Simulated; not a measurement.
Surface energy of the (11-21) surface of W2C in its 1x1 cell (cut with top plane C, bottom plane 2 C + 3 W), outermost plane spacing 0.96 Å in the ideal cut, worked from total energies, which count from the potentials' own zero.

The numbers are results of PBE (plane waves to 420 eV, PAW), not measurements.

Model: 45-atom slab, C15W30, 10.5 Å thick at the start, 6x6x1 mesh, Fermi-Dirac 0.1 eV, dipole correction, all atoms relaxed; symmetry of the start imposed; no spin, no spin-orbit, no U.

```
quantity                                                value
--------------------------------------------  ---------------
slab, C15W30                                  -315294.7147 eV
bulk cell, C3W6, on the slab's in-plane mesh   -63061.9141 eV
area of one face                                    49.474 Å²
```

**Question.** What surface energy follows, as the mean over the slab's two faces?

**Answer.** the slab holds N = 5 bulk cells, so E(slab) − N·E(bulk) = 14.856 eV. Divided by 2A = 98.95 Å² this is 150.1 meV/Å², and with 1 eV/Å² = 16.02 J/m², γ = 2.41 J/m².
